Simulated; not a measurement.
Worked calculations on one periodic cell of amorphous silicon nitride (Si36N48): Si36N48, 84 atoms, volume 968.3 Å³, made by a melt-quench on the CHGNet potential and relaxed with DFT. All values below come from PBE, scalar-relativistic without spin-orbit coupling (plane waves to 420 eV, PAW). Sampling: a 2×2×2 Γ-centred mesh; Fermi-Dirac width 0.02 eV; no spin polarisation. The cell is small and was quenched far faster than a real film, so it is one sample of the glass.

**Question.** What are its mass density and number density?

**Answer.** Mass: 36 × 28.085 + 48 × 14.007 = 1683.4 u. With 1 u/Å³ = 1.66054 g/cm³ the density is 1683.4 × 1.66054 / 968.3 = 2.89 g/cm³; the number density is 84 / 968.3 = 0.0868 atoms/Å³.

Total energies at the same level (extrapolated to zero smearing): the glass cell -41386.424 eV at -0.6 GPa; beta Si3N4, relaxed, -6901.8097 eV for 14 atoms.

**Question.** How much energy would crystallisation to that phase release at 0 K?

**Answer.** Per atom: -41386.424/84 − (-6901.8097/14) = -492.6955 − (-492.9864) = +0.291 eV. A formula unit has 7 atoms, so this is 2.036 eV, or 196 kJ/mol (1 eV = 96.485 kJ/mol). Slower cooling tends to lower it.

**Question.** Count formal charges (Si +4, N -3). What does the count lead one to expect at the Fermi level, and what does the calculation give?

**Answer.** 36 × (+4) + 48 × (-3) = 0. The charges balance, so the anion-derived valence states can be full and a gap can open. The calculation finds a gap of 2.45 eV between the highest filled and lowest empty level on this mesh. The cell has 0 cation-cation bonds.

Cut-offs for bonds: Si-Si 2.60 Å, Si-N 2.08 Å, N-N 1.70 Å. Two cations that share two anions don't count as bonded, nor two that share one unless they lie closer than Si-Si 2.38 Å. Counted neighbours: Si: 1 with 3, 35 with 4; N: 1 with 2, 47 with 3.

**Question.** Set the mean coordination against the 8 − N rule, and count mechanical constraints (r/2 for stretching, 2r − 3 for bending at each atom with r ≥ 2) against the 3 degrees of freedom.

**Answer.** The rule gives (36 × 4 + 48 × 3)/84 = 3.43; the cell has 286/84 = 3.40. Summing the constraints over the counted atoms gives 463.0/84 = 5.51 per atom, so by this count the network is rigid and over-constrained. The count takes every angle as intact, which overstates rigidity where angles are soft (at bridging oxygen, at over-coordinated atoms).

The cell was scaled and its atoms relaxed again at each volume (the zone centre alone): 881.1 Å³, 14.90 GPa; 968.3 Å³, -0.73 GPa; 997.3 Å³, -4.95 GPa.

**Question.** Estimate the bulk modulus over this range from B = −dP/d ln V.

**Answer.** Between the ends: −(-4.95 − 14.90) / ln(997.3/881.1) = 160 GPa, a mean over the range at 0 K with the atoms relaxed.
